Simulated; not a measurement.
By PBEsol, the system below comes out a metal.

Without scattering a metal conducts by its projected Fermi surface.

Here is the system:

```xyz
4
Lattice="2.4706 0.0000 0.0000 0.0000 8.0882 0.0000 1.2353 0.0000 2.1396" Properties=species:S:1:pos:R:3 pbc="T T T"
Co     0.0000     0.0000     0.0000
Co     0.0000     4.0441     0.0000
Co     1.2353     6.0662     0.7132
Co     2.4706     2.0221     1.4264
```

Space group of this cell: P6_3/mmc. The cell is taken as given; by PBEsol its mean pressure is -6.2 GPa.

Signs of the converged moments (0: under 0.4 μB), in the order of the atoms: + + + +.

The current flows along the normal of the first two printed cell vectors, the (100) plane of the conventional cell. No spin-orbit coupling; the value is a mean over 0.1 eV about the Fermi level. The run is spin-polarised; the ferromagnetic order is imposed and was not compared with others.

Task: Predict the ballistic conductance per area from PBEsol.

Result: 1.1 × 10¹⁵ S/m² for both spins, 0.47 from spin up and 0.63 from spin down (polarisation -15 %).
